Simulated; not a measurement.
## Carrier properties of a hypothetical litharge-type SnSe monolayer

Given (a tetragonal P4/nmm sheet, not the puckered orthorhombic layer of known SnSe):

```yaml
crystal:
  lattice:
    - [5.08264, 0.00000, 0.00000]
    - [0.00000, 5.08264, 0.00000]
    - [0.00000, 0.00000, 18.79633]
  atoms:
    - { symbol: Sn, position: [0.50000, 0.00000, 0.56505] }
    - { symbol: Sn, position: [0.00000, 0.50000, 0.43495] }
    - { symbol: Se, position: [0.00000, 0.00000, 0.50000] }
    - { symbol: Se, position: [0.50000, 0.50000, 0.50000] }
```

Calculation: PBEsol with spin-orbit coupling, rigid bands (plane waves, PAW). Condition of this run: spin-orbit coupling switched on. Cell: cell and atoms relaxed with PBEsol.

```json
{
  "band_gap": "1.03 eV",
  "electron conductivity mass (300 K, dilute)": "0.85 mₑ",
  "hole conductivity mass (300 K, dilute)": "0.44 mₑ",
  "effective density of states N_c (300 K)": "6.3e13 cm⁻²",
  "effective density of states N_v (300 K)": "3.1e13 cm⁻²",
  "Seebeck coefficient, n-type 1.9e12 cm⁻², 300 K": "-450 μV/K",
  "Seebeck coefficient, p-type 1.9e12 cm⁻², 300 K": "433 μV/K"
}
```

Rigid bands; masses and Seebeck coefficients take one relaxation time τ for all states and one kind of carrier; polarons and phonon drag are left out.
